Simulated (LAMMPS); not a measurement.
One boundary with several potentials: a symmetric tilt boundary about [1-10] in W (bcc), boundary plane (114) of one grain on (-1-14) of the other, Σ9.

Potentials compared:
- EAM-type W_zhou.eam.alloy: classical force field (static), pair style eam/alloy, file W_zhou.eam.alloy (LAMMPS); Zhou et al, Acta Mater, 49, 4005 (2001)
- MEAM WL.meam: classical force field (static), pair style meam, file WL.meam (LAMMPS); Lee, Baskes, Kim, Cho. Phys. Rev. B, 64, 184102 (2001)
- SNAP W_2940_2017_2.snap: machine-learned potential (static), pair style snap, file W_2940_2017_2.snap (LAMMPS); Wood, M. A. and Thompson, A. P. "Quantum-Accurate Molecular Dynamics Potential for Tungsten" arXiv:1702.07042 [physics.comp-ph]

```tsv
potential	energy	excess volume	lattice constant
EAM-type W_zhou.eam.alloy	2.23 J/m²	0.45 Å	3.165 Å
MEAM WL.meam	2.25 J/m²	0.31 Å	3.164 Å
SNAP W_2940_2017_2.snap	2.05 J/m²	0.28 Å	3.180 Å
```

Caution (row MEAM WL.meam): the lowest energy was reached by under three starts, so a lower structure may have been missed.
